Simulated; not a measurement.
Start from Rb in the bcc (W type) structure (space group Im-3m, No. 229; a = 5.671 Å).

The other end (x = 1) is Na in the bcc (W type) structure (space group Im-3m, No. 229): 36.96 Å³/atom, gap zero.

The values are results of an electronic-structure code, PBE, PAW, cutoff 420 eV, without spin-orbit coupling, earlier PAW set, not measurements.

Before the change:

```
Property            Value
---------------  --------
Volume per atom  91.19 Å³
```

It is then changed as follows: Na replaces 33.3 % of the Rb, ordered in a cell of 3 atoms (starting symmetry P-3m1) and fully relaxed.

Starting cell:

```
Rb2Na
1.0
   -2.63420     2.63420     2.63420
   -5.26840    -5.26840     0.00000
    5.26840     0.00000     5.26840
Na Rb
1 2
Direct
  0.00000   0.00000   0.00000
  0.66667   0.33333   0.66667
  0.33333   0.66667   0.33333
```

Question: What happens to the mixing energy and volume per atom?

Answer: The mixing energy is +0.04 eV/atom (to 0.01 eV only: unlike meshes or grids); the volume per atom drops by 20.47 Å³ (91.19 Å³ → 70.72 Å³).

Each cell is one ordered arrangement of few atoms, which overstates ordering effects compared with a random alloy. Stability against distortions was not tested. All final runs are without spin polarisation.
